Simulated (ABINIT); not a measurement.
A working ABINIT input for K2TlCuBr6 (Fm-3m, 10 atoms in the cell) (DFT, PBEsol, plane waves, PAW (JTH v2.0 PBE PAW, files made for PBE)):

```
# K2TlCuBr6, JTH v2.0 PBE PAW
pp_dirpath "./"
pseudos "K.GGA_PBE-JTH.xml, Tl.GGA_PBE-JTH.xml, Cu.GGA_PBE-JTH.xml, Br.GGA_PBE-JTH.xml"
acell 14.5927763060 14.5927763060 14.5927763060
rprim
         0.0000000000    0.7071067812    0.7071067812
         0.7071067812    0.0000000000    0.7071067812
         0.7071067812    0.7071067812   -0.0000000000
natom 10
ntypat 4
znucl 19 81 29 35
typat 1 1 2 3 4 4 4 4 4 4
xcart
        15.4779766234   15.4779766234   15.4779766234
         5.1593255411    5.1593255411    5.1593255411
         0.0000000000    0.0000000000    0.0000000000
        10.3186510823   10.3186510823   10.3186510823
         5.4220383977   10.3186510823   10.3186510823
        15.2152637669   10.3186510823   10.3186510823
        10.3186510823    5.4220383977   10.3186510823
        10.3186510823   15.2152637669   10.3186510823
        10.3186510823   10.3186510823    5.4220383977
        10.3186510823   10.3186510823   15.2152637669
ecut 30
pawecutdg 60
pawxcdev 0
ixc -116133
occopt 6
tsmear 0.00499791
nband 58
kptopt 1
ngkpt 3 3 3
nshiftk 1
shiftk 0 0 0
nstep 80
tolvrs 1.0e-12
prtwf 0
prtden 0
enunit 1
```

The run converged in 26 iterations: free energy E − TS -10557.69 eV; Fermi level (on the code's own zero) -0.20 eV; pressure -1.61 GPa; largest force (vector length) 0.232 eV/Å. Each of these slips is then made, one at a time:

(1)
```diff
-ngkpt 3 3 3
+ngkpt 1 1 1
```

(2)
```diff
-pp_dirpath "./"
-pseudos "K.GGA_PBE-JTH.xml, Tl.GGA_PBE-JTH.xml, Cu.GGA_PBE-JTH.xml, Br.GGA_PBE-JTH.xml"
```

Q: How does each altered input end?

A: 
(1) A single k-point for a small cell that has no clean gap in this run without spin polarisation. The run converged in 26 iterations without an error; against the sound input the free energy goes up by 362 meV/atom, the pressure goes from -1.61 to 2.95 GPa and the largest force goes from 0.232 to 0.599 eV/Å.

(2) No pseudopotentials named. The program stopped before any SCF iteration, with the message: `pseudos` variable must be specified in input when the code is invoked with the `abinit t01.in` syntax.

The starting cell comes from a database of computed structures (which also holds hypothetical and non-ambient phases and stackings), without a prior relaxation at this level. Spin polarisation is off, so a magnetic state, if there is one, cannot be reached. The potentials were made for another functional than the one used. The run gives no clean gap (levels at the Fermi energy touch, overlap or are partly filled at this smearing), which alone does not show that the compound is a metal.

Left out of this page: 4 runs of the series outside the window shown, repeating another row's setting, or not comparable; 1 run of the series stopped by limits of time or memory.
